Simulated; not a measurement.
What pressure 5 GPa does to Ce

Start from Ce in the fcc (Cu type) structure (space group Fm-3m, No. 225; a = 4.6644 Å).

Modification: a hydrostatic pressure of 5 GPa.

Method: r2SCAN (PAW; 500 eV plane waves; without spin-orbit coupling), earlier PAW set. k-mesh 17×17×17 (Γ-centred); smearing 0.05 eV (Fermi–Dirac).

```json
[
 {"quantity": "volume per atom", "base": "25.37 Å³", "changed": "23.14 Å³", "shift": "-2.23 Å³"},
 {"quantity": "density", "base": "9.17 g/cm³", "changed": "10.06 g/cm³", "shift": "+0.885 g/cm³"},
 {"quantity": "lattice parameter a", "base": "4.664 Å", "changed": "4.523 Å", "shift": "-0.141 Å"},
 {"quantity": "shortest interatomic distance", "base": "3.298 Å", "changed": "3.199 Å", "shift": "-0.0997 Å"},
 {"quantity": "enthalpy H = E + PV relative to the base's energy", "base": "–", "changed": "+0.75 eV/atom", "shift": "–"},
 {"quantity": "band gap", "base": "zero", "changed": "zero", "shift": "–"}
]
```

Final structure:

```yaml
crystal:
  lattice:
    - [0.00000, 2.26169, 2.26169]
    - [2.26169, 0.00000, 2.26169]
    - [2.26169, 2.26169, 0.00000]
  atoms:
    - { symbol: Ce, position: [0.00000, 0.00000, 0.00000] }
```

Both cells are in a collapsed, α-like state without moments. The γ phase of room conditions is also fcc but has local 4f moments and a much larger volume, so the γ–α volume collapse under pressure is not part of these shifts. Open 4f shells without U are poorly described, and the f state was not checked. Load acts through the strain it causes; cell and atoms are relaxed under it. Stability against distortions was not tested. Competing high-pressure phases were not computed. Seeded moments were not kept for the base. All final runs are without spin polarisation.
